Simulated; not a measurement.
**Cubic perovskite CsCaF3**

Level of theory: revPBE (PAW).

Numerical settings: plane-wave cutoff 520 eV, scalar-relativistic PAW data made under PBE.

Cell: relaxed at this level.

```yaml
volume_per_atom: 20.24 Å³/atom
lattice_constant_a: 4.660 Å
```

Note: the relaxation could not lower the start's symmetry, so the cell can be a saddle point above a distorted one.

Spin–orbit coupling is not included.

Static lattice: no zero-point or thermal effects.

Cost on a shared machine: very roughly 120 core-seconds.

The program is a code for electronic structure.
